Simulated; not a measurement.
A user runs the unnamed code on RbCuCl₃ (P6_3/mmc, 10 atoms in the cell) and asks whether the run is sound. The aim is a self-consistent single point with DFT, PBEsol, plane waves, default PAW files made with PBE.

The input file:

Unnamed-code input:
```yaml
# RbCuCl3
crystal:
  lattice:
    - [7.06061000, 0.00000000, 0.00000000]
    - [-3.53030500, 6.11466800, 0.00000000]
    - [0.00000000, 0.00000000, 5.97463000]
  atoms:
    - { symbol: Rb, position: [0.33333300, 0.66666700, 0.75000000] }
    - { symbol: Rb, position: [0.66666700, 0.33333300, 0.25000000] }
    - { symbol: Cu, position: [0.00000000, 0.00000000, 0.50000000], spin: 1.0 }
    - { symbol: Cu, position: [0.00000000, 0.00000000, 0.00000000], spin: 1.0 }
    - { symbol: Cl, position: [0.15888000, 0.84112000, 0.25000000] }
    - { symbol: Cl, position: [0.84112000, 0.15888000, 0.75000000] }
    - { symbol: Cl, position: [0.31776000, 0.15888000, 0.75000000] }
    - { symbol: Cl, position: [0.68224000, 0.84112000, 0.25000000] }
    - { symbol: Cl, position: [0.15888000, 0.31776000, 0.25000000] }
    - { symbol: Cl, position: [0.84112000, 0.68224000, 0.75000000] }
basis:
  ecutwfc: 210.0
kpoints:
  mp_grid:
    grid: [4, 4, 4]
hamiltonian:
  xc: pbesol
  pseudopotentials:
    kind: paw
magnetization:
  spin_polarized: true
scf:
  occupations:
    method: gaussian
    width: 0.05
output:
  forces: true
  eigenvalues: true
  stress: true
```

The program printed (abridged):

```
   [... lines left out ...]
Symmetry: 24 space group operations
Space group: P63/mmc (ITA 194), of the structure as read, at distance tolerance 6.4e-5 Å
Magnetic group: BNS 194.263 (UNI 1493), of the structure as read, at distance tolerance 6.4e-5 Å
k-points: 12 of 64
PAW frozen core: Rb, regenerated for the run's functional, and the local potential with it
PAW frozen core: Cu, regenerated for the run's functional, and the local potential with it
PAW frozen core: Cl, regenerated for the run's functional, and the local potential with it
Initial density: superposition of atomic densities (chi_scale 0.1, normalization cell, long waves kept (reshape's long-wave potential 0.01 eV rms))
Starting moments: Σ|m| = 2 μB on 2 of 10 sites
Initial wavefunctions: pseudopotential atomic-orbital guess
Eigensolver: davidson
Functional: x = pbesol(κ = 0.804, μ = 0.12345679012345678), c = pbesol(β = 0.046)
SCF iter   1: F=—  HF=-25969.782563 eV  |F-HF|=—  |Δ(HF+E_count)|=         —  Δρ=3.87e-2 (↑3.87e-2 ↓3.74e-2)  dr2=7.32e0  dr2_m=2.33e0  M=1.146 μB ∫|m|=1.171 μB  β_m=0.30  ethr=3.10e-3  ⟨swp⟩=8.0  Hψ=5885  notcnv=0
all-band conjugate gradients solve this SCF's bands
preconditioner: auto → Kerker (q_TF=auto, 2.322 Å⁻¹)
   [... lines left out ...]
SCF iter  20: F=—  HF=-25963.825001 eV  |F-HF|=—  |Δ(HF+E_count)|=   2.17e-7  Δρ=5.11e-6 (↑5.11e-6 ↓4.51e-6)  dr2=7.16e-8  dr2_m=3.41e-8  M=1.891 μB ∫|m|=1.968 μB  β_m=0.92  ethr=1.02e-10  ⟨swp⟩=12.8  Hψ=6786  notcnv=0
SCF iter  21: F=-25963.825001 eV  HF=-25963.825001 eV  |F-HF|=3.70e-9  |Δ(HF+E_count)|=   5.02e-8  Δρ=1.51e-6 (↑3.46e-7 ↓1.51e-6)  dr2=5.13e-9  dr2_m=9.38e-10  M=1.891 μB ∫|m|=1.969 μB  ethr=7.30e-11  ⟨swp⟩=3.0  Hψ=3655  notcnv=0
SCF 1 converged in 21 iterations: F = -25963.825001 eV  dr2 = 5.13e-9
Magnetization: 1.8914 μB (49.9457 up, 48.0543 down)
Absolute magnetization: 1.9641 μB (∫|ρ↑−ρ↓|, with the PAW one-centre terms)
Spin contamination: 0.0015 ħ² per cell (⟨S²⟩ above its minimum at these occupations)
Per-site moments (μB) at R_I (Å): [(0.000570285756805499, 1.4567805346459215), (0.0005702857568054378, 1.4567805346459215), (0.3455793145904923, 1.0109405943967986), (0.34557931459049257, 1.0109405943967986), (0.1636544774965501, [...]
Free energy (F): -25963.825001 eV
Internal energy: -25963.811323 eV  (E = F + TS)
E sigma→0 (E₀):  -25963.818162 eV
Entropy (-TS):   -0.013679 eV (-1.368 meV/atom)
Fermi energy:    3.228939 eV
--- Forces (eV/Å), atoms counted from 1 ---
   [... lines left out ...]
  atom  10  Cl    -0.00000000     0.14185081     0.00000000
--- Stress (GPa, compression-positive) ---
       -1.763787      -0.000000       0.000000
       -0.000000      -1.763787       0.000000
        0.000000       0.000000      -0.662548
  P = ⅓ Tr σ = -1.3967 GPa (-13.967 kbar)
  The stress holds the Pulay correction. Without it, at fixed plane waves, as pw.x and ABINIT print it: P = -72.6913 GPa
```

Q: Is this run sound? If not, what is wrong?

A: The run is not sound. The fault is a basis or grid far too coarse for these potentials. Far below the cutoff that the potentials were made for, the basis cannot represent the orbitals near the nuclei, and energies, forces and above all the stress go wrong. To fix it, restore the cutoff that the potentials need and check convergence. The run converged in 21 iterations without an error; against the sound input the free energy rises by 2.32 eV/atom, the pressure goes from -2.14 to -1.40 GPa, the largest force goes from 0.275 to 0.142 eV/Å and the size of the net moment moves little (0.20 to 0.19 μB/atom). At a fixed set of plane waves, without the program's Pulay estimate, the pressure is -72.69 GPa against -2.16 GPa.

The sound input it was made from differs as follows (other fixes are possible):
```diff
-basis:
-  ecutwfc: 210.0
```

With that input, the run converged in 13 iterations: free energy E − TS (on the zero of these files) -25987.0715 eV; Fermi level (on the code's own zero) 3.77 eV; pressure -2.14 GPa; largest force (vector length) 0.275 eV/Å; size of the cell's spin moment 2.00 μB (DFT, PBEsol, plane waves, default PAW files made with PBE).

On the sound input: the starting cell comes from a database of computed structures (which also holds hypothetical and non-ambient phases and stackings), without a prior relaxation at this level. The magnetic order is the one reached from the typed start; others were not searched systematically. The unnamed code's pressure includes its estimate of the finite-basis (Pulay) stress. The run gives no clean gap (levels at the Fermi energy touch, overlap or are partly filled at this smearing), which alone does not show that the compound is a metal.
